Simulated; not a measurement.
Computed paths: Cs vacancy in CsCl (Pm-3m), charge state -1

System: Cs vacancy in CsCl (Pm-3m) (charge state -1). These are PBE, PAW (plane waves to 420 eV) values and carry that method's errors.

Cell of 54 host sites held at the relaxed PBE lattice; the Γ point alone; Fermi-Dirac width 0.01 eV, spin-restricted; finite-size errors left in. Static, classical nuclei. Spin-orbit coupling is left out. The charge state is imposed; whether it is stable for some Fermi level was not computed. Forms of the defect that were not tried may lie lower.

Barriers: single points on a 2×2×2 k-point mesh shifted by half a step at the bands' geometries.

```json
[
 {"Route": "a nearby Cs atom hops onto the vacant site", "Start site over the lowest site run (eV)": "0.00", "Hop (Å)": "3.72", "Forward barrier (eV)": "0.30", "Backward barrier (eV)": "0.30", "Neighbours at the start": "4 Cl at 3.57 Å (the nearer four of eight)", "Neighbours at the saddle": "4 Cl at 3.26 Å", "Saddle order": "not checked, on a symmetry element", "Forward, on the band's own sampling (eV)": "0.30"}
]
```

Paths come from CI-NEB runs.  A band can be held on a symmetry element, so unchecked saddle points there may be too high.
